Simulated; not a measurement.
Take Sb in the A7 type structure (space group R-3m, No. 166; layered) as the base.

```xyz
2
Lattice="2.1640 1.2494 3.7814 -2.1640 1.2494 3.7814 0.0000 -2.4987 3.7814" Properties=species:S:1:pos:R:3 pbc="T T T"
Sb     0.0000     0.0000     2.6459
Sb     0.0000     0.0000     8.6984
```

Calculations: r2SCAN+rVV10/PAW, scalar-relativistic without spin-orbit coupling.

One change was made to it. Results:

| quantity | base | after |
|---|---|---|
| shortest interatomic distance | 2.920 Å | 3.169 Å |
| band gap | zero | zero |

Task: Name the change that was made.
(A) Sb → Te
(B) Sb → Cr
(C) Sb → As

Result: A, Sb → Te. For comparison, the shortest interatomic distance in the other runs: Sb → Cr gives 2.419 Å; Sb → As gives 2.517 Å.

Spin-orbit coupling, missing from the scalar runs, can matter with Sb. Stability against distortions was not tested. As relaxed here, Cr is a hypothetical phase, not in the database extracts checked. For Te in this form, whether it has been made was not checked. Seeded moments were not kept for Sb → Cr. The final runs are not spin-polarised. Te and Cr changed shape or symmetry markedly on relaxing and may have left the parent's structure type. This is not the structure that Te has at room temperature and ambient pressure.
